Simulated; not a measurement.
# A computed series for CsCl: response to strain

Consider CsCl in the CsCl type structure (space group Pm-3m, No. 221; a = 4.205 Å). Axes: x, y, z lie along the cube axes.

Strains are applied to the cell and any free atomic positions relax; under biaxial strain the out-of-plane vector relaxes too.

Levels (PAW): PBE (420 eV, without spin-orbit coupling); r2SCAN (500 eV, no SOC).

The base cell above is that of PBE; each level relaxes its own structures.

```json
[
 {"case": "biaxial strain −0.56 %, plane normal [001], relaxed out of plane", "band gap, PBE": "5.04 eV", "band gap, r2SCAN": "5.88 eV"},
 {"case": "biaxial strain +2.21 %, plane normal [001], relaxed out of plane", "band gap, PBE": "4.79 eV", "band gap, r2SCAN": "5.75 eV"},
 {"case": "isotropic strain −3.45 %", "band gap, PBE": "5.36 eV", "band gap, r2SCAN": "5.79 eV"},
 {"case": "uniaxial strain ε_xx = +1.90 %", "band gap, PBE": "4.91 eV", "band gap, r2SCAN": "5.85 eV"},
 {"case": "uniaxial strain ε_yy = −2.64 %", "band gap, PBE": "5.06 eV", "band gap, r2SCAN": "5.79 eV"},
 {"case": "uniaxial strain ε_yy = +2.51 %", "band gap, PBE": "4.87 eV", "band gap, r2SCAN": "5.81 eV"},
 {"case": "tensor shear ε_xy = −3.05 %", "band gap, PBE": "5.00 eV", "band gap, r2SCAN": "5.89 eV"},
 {"case": "tensor shear ε_yz = −0.75 %", "band gap, PBE": "5.01 eV", "band gap, r2SCAN": "5.91 eV"},
 {"case": "strain tensor (xx, yy, zz, yz, xz, xy) = (−1.37, +0.27, +0.82, +0.97, −1.25, −0.89) %", "band gap, PBE": "4.98 eV", "band gap, r2SCAN": "5.84 eV"},
 {"case": "strain tensor (xx, yy, zz, yz, xz, xy) = (+0.24, +3.12, +0.24, −0.87, −1.16, +2.58) %", "band gap, PBE": "4.83 eV", "band gap, r2SCAN": "5.77 eV"},
 {"case": "tensor shear ε_xz = +2.16 %", "band gap, PBE": "5.00 eV", "band gap, r2SCAN": "5.90 eV"}
]
```

PBE lies below r2SCAN in every row, by 0.43 eV to 0.96 eV. They disagree on the order of isotropic strain −3.45 % and biaxial strain −0.56 %, plane normal [001], relaxed out of plane and of 17 more pairs.

Stability against distortions was not tested.
